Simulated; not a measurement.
The parent structure is RbBr in the rock salt structure (space group Fm-3m, No. 225; a = 6.843 Å). Axes: x, y, z lie along the cube axes.

Structures relaxed with PBEsol (plane waves to 420 eV, PAW, no SOC).

Base:

Simulated powder pattern, Cu Kα1, λ = 1.54056 Å (kinematic, ideal powder, no thermal factors, no anomalous dispersion; the 10 strongest lines at most, above 2 %, up to 2θ = 90°):

```csv
2θ (°),I/Imax (%),hkl
26.02,100,(200)
37.13,77,(220)
45.90,28,(222)
53.52,13,(400)
60.45,36,(420)
66.93,26,(422)
79.10,8.3,(440)
84.96,18,(442)
```

After one change:

Simulated powder pattern, Cu Kα1, λ = 1.54056 Å (kinematic, ideal powder, no thermal factors, no anomalous dispersion; the 10 strongest lines at most, above 2 %, up to 2θ = 90°):

```tsv
2θ (°)	I/Imax (%)
26.02	100
26.56	47
37.13	39
37.52	75
46.23	41
60.45	18
60.72	18
61.54	17
67.19	26
85.93	14
```

Task: Name the change that was made.
A) uniaxial strain ε_zz = +0.50 %
B) uniaxial strain ε_zz = −1.50 %
C) uniaxial strain ε_zz = −2.00 %
D) uniaxial strain ε_zz = +3.00 %

Result: C, uniaxial strain ε_zz = −2.00 %. Its volume per atom is 39.26 Å³ against 40.06 Å³, and its space group is I4/mmm (No. 139).

Stability against distortions was not tested.

The program is an electronic-structure code.
